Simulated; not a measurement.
DFT, PBE, plane waves, the program's default PAW files: Te, long cell, atoms displaced (from the phase in space group 152, mp-19) (Te12), 12 atoms. Basis and mesh were picked for this test and aren't claimed converged.

```yaml
cell: 4.60, 4.60, 23.60 Å; 90, 90, 120°
distance_to_the_nearest_atom: 2.74 to 2.87 Å
task: single point
k mesh: 6×6×1
hamiltonian.xc: pbe
kind_of_files: paw
scf.occupations.method: fermi_dirac
scf.occupations.width: 0.05 eV
output.forces: true
binding of workers (--pin): off
k-point pools (--kpoint-pools): 1
memory maximum (--max-ram): 8GiB
accuracy: medium (default)
basis.precision: auto (default)
basis.xc_grid: 2 (default)
scf.mixing.algorithm: auto (default)
scf.mixing.preconditioner: auto (default)
scf.convergence.dr2_threshold: 4.32731e-07 (default)
scf.lower_state_search: light (default)
k-points after symmetry: 20
bands_at_the_start: 108
electrons: 192
plane waves at Γ: 8509
cutoff (eV): 420
FFT grid: 32×32×160
symmetry_operations: 1
```

One run each.

All on 4 threads. Base settings, kept where nothing else is said: scf.eigensolver.kind = auto (default), scf.eigensolver.mixed_precision = false (default), scf.eigensolver.cushion = auto (default), scf.eigensolver.full_accuracy = false (default), scf.algorithm = auto (default) (scf.eigensolver.max_subspace_factor, scf.eigensolver.real_solve not set). The settings tried:
- scf.eigensolver.kind = davidson, scf.eigensolver.mixed_precision = true
- the base settings
- scf.algorithm = direct_min
- scf.eigensolver.kind = davidson, scf.eigensolver.max_subspace_factor = 2
- scf.eigensolver.mixed_precision = true
- scf.eigensolver.kind = davidson, scf.eigensolver.cushion = true
- scf.eigensolver.kind = davidson
- scf.eigensolver.real_solve = false
- scf.algorithm = density_mixing
- scf.eigensolver.full_accuracy = true
- scf.eigensolver.kind = davidson, scf.eigensolver.max_subspace_factor = 6

Task: Which settings need the fewest applications of H to a band, which the most, and do any fail to converge?

Result: Fewest applications of H to a band, with those close behind: scf.eigensolver.real_solve = false (35598); the base settings (35611); scf.algorithm = density_mixing (35611). Most among those that reach the base run's result: scf.algorithm = direct_min (159415). All converged.

| setting | applications of H to a band | SCF iterations (all cycles of the run, searches included) | end |
|---|---|---|---|
| scf.eigensolver.real_solve = false | 35598 | 8 | converged |
| the base settings | 35611 | 8 | converged |
| scf.algorithm = density_mixing | 35611 | 8 | converged |
| scf.eigensolver.kind = davidson | 50247 | 7 | converged |
| scf.eigensolver.kind = davidson, scf.eigensolver.max_subspace_factor = 6 | 50247 | 7 | converged |
| scf.eigensolver.kind = davidson, scf.eigensolver.mixed_precision = true | 51290 | 8 | converged |
| scf.eigensolver.mixed_precision = true | 51290 | 8 | converged |
| scf.eigensolver.kind = davidson, scf.eigensolver.cushion = true | 52817 | 7 | converged |
| scf.eigensolver.kind = davidson, scf.eigensolver.max_subspace_factor = 2 | 58617 | 8 | converged |
| scf.eigensolver.full_accuracy = true | 81209 | 7 | converged |
| scf.algorithm = direct_min | 159415 | 8 | converged |

An iteration's cost differs between solvers, so these counts don't give the time.

Keys are those of the program.
